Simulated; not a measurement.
Start of a relaxation of (CaO)3/(CdO)13 rock salt (110) superlattice on CdO:

```
CELL_PARAMETERS angstrom
      3.37113     0.00000     0.00000
      0.00000     4.76818     0.00000
      0.00000     0.00000    27.07696
ATOMIC_POSITIONS crystal
  Ca 0.00000 0.00000 0.00000
  O  0.00000 0.50000 0.00000
  Ca 0.50000 0.50000 0.06358
  O  0.50000 0.00000 0.06358
  Ca 0.00000 0.00000 0.12716
  O  0.00000 0.50000 0.12716
  Cd 0.50000 0.50000 0.19007
  O  0.50000 0.00000 0.19007
  Cd 0.00000 0.00000 0.25232
  O  0.00000 0.50000 0.25232
  Cd 0.50000 0.50000 0.31458
  O  0.50000 0.00000 0.31458
  Cd 0.00000 0.00000 0.37683
  O  0.00000 0.50000 0.37683
  Cd 0.50000 0.50000 0.43908
  O  0.50000 0.00000 0.43908
  Cd 0.00000 0.00000 0.50133
  O  0.00000 0.50000 0.50133
  Cd 0.50000 0.50000 0.56358
  O  0.50000 0.00000 0.56358
  Cd 0.00000 0.00000 0.62583
  O  0.00000 0.50000 0.62583
  Cd 0.50000 0.50000 0.68808
  O  0.50000 0.00000 0.68808
  Cd 0.00000 0.00000 0.75033
  O  0.00000 0.50000 0.75033
  Cd 0.50000 0.50000 0.81258
  O  0.50000 0.00000 0.81258
  Cd 0.00000 0.00000 0.87483
  O  0.00000 0.50000 0.87483
  Cd 0.50000 0.50000 0.93708
  O  0.50000 0.00000 0.93708
```

Method: PBE (plane waves to 420 eV, PAW). No spin–orbit coupling. Its k-point mesh 9×7×1, Fermi–Dirac width 0.01 eV.

Held fixed: cell quantities a, b, angles; free forces relaxed under 0.02 eV/Å.

Task: What does it relax into, and how much energy is released?

Result: The energy falls by 0.035 eV, and the end has space group Pmmm, which the start had and the run cannot lower.

```
CELL_PARAMETERS angstrom
      3.37113     0.00000     0.00000
      0.00000     4.76818     0.00000
      0.00000     0.00000    27.02264
ATOMIC_POSITIONS crystal
  Ca 0.00000 0.00000 0.99927
  O  0.00000 0.50000 0.00162
  Ca 0.50000 0.50000 0.06358
  O  0.50000 0.00000 0.06358
  Ca 0.00000 0.00000 0.12789
  O  0.00000 0.50000 0.12554
  Cd 0.50000 0.50000 0.18922
  O  0.50000 0.00000 0.18940
  Cd 0.00000 0.00000 0.25180
  O  0.00000 0.50000 0.25138
  Cd 0.50000 0.50000 0.31401
  O  0.50000 0.00000 0.31416
  Cd 0.00000 0.00000 0.37649
  O  0.00000 0.50000 0.37638
  Cd 0.50000 0.50000 0.43879
  O  0.50000 0.00000 0.43887
  Cd 0.00000 0.00000 0.50121
  O  0.00000 0.50000 0.50119
  Cd 0.50000 0.50000 0.56358
  O  0.50000 0.00000 0.56358
  Cd 0.00000 0.00000 0.62595
  O  0.00000 0.50000 0.62597
  Cd 0.50000 0.50000 0.68837
  O  0.50000 0.00000 0.68829
  Cd 0.00000 0.00000 0.75066
  O  0.00000 0.50000 0.75078
  Cd 0.50000 0.50000 0.81315
  O  0.50000 0.00000 0.81300
  Cd 0.00000 0.00000 0.87536
  O  0.00000 0.50000 0.87578
  Cd 0.50000 0.50000 0.93794
  O  0.50000 0.00000 0.93776
```
